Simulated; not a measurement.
## Relaxation of the atoms of I (P1, 4 atoms in the cell) at several settings

```yaml
crystal:
  lattice:
    - [2.39500, -3.63500, 0.00000]
    - [2.39500, 3.63500, 0.00000]
    - [0.00000, 0.00000, 9.79000]
  atoms:
    - { symbol: I, position: [0.84368, 0.83762, 0.87781] }
    - { symbol: I, position: [0.65733, 0.65732, 0.38490] }
    - { symbol: I, position: [0.34996, 0.34965, 0.60890] }
    - { symbol: I, position: [0.14903, 0.15540, 0.12839] }
```

Base: PBE. Its settings: basis.ecutwfc = 30.9 Ry; kpoints.mp_grid.grid = 6 6 3; hamiltonian.xc = pbe; hamiltonian.pseudopotentials = {kind: paw} (the program's default PAW files); scf.occupations.method = fermi_dirac; scf.occupations.width = 0.0015 Ry. Starting volume 42.62 Å³ per atom.

Each line gives the change from the base single point and the result:

- relax: default → atoms: pressure 0.78 GPa; largest force (vector length) 0.004 eV/Å; relaxation steps 8; free energy against the base single point -59.5 meV/atom.
- atoms moved at random; scf.convergence.dr2_threshold: default (1e-07 eV) → 0.001 eV; relax: default → atoms; relax.f_tol: default → 0.03 eV/Å: pressure 0.76 GPa; largest force (vector length) 0.016 eV/Å; relaxation steps 7; free energy against the base single point -59.5 meV/atom.
- atoms moved at random; relax: default → atoms; relax.f_tol: default → 0.03 eV/Å: pressure 0.79 GPa; largest force (vector length) 0.007 eV/Å; relaxation steps 9; free energy against the base single point -59.6 meV/atom.

The starting cell has typed, rounded lattice constants, without a prior relaxation at this level. Its atoms were displaced at random from the sites of space group no. 64. In the base run, forces exceed 1 eV/Å. The relaxations don't restore I₂ molecules, of which real solid iodine consists: at this fixed cell, PBE links the atoms into planar chains with nearly equal I–I bonds, and the energy gain includes this change of bonding. The program's pressure includes its estimate of the finite-basis (Pulay) stress.

Keys are those of the program.
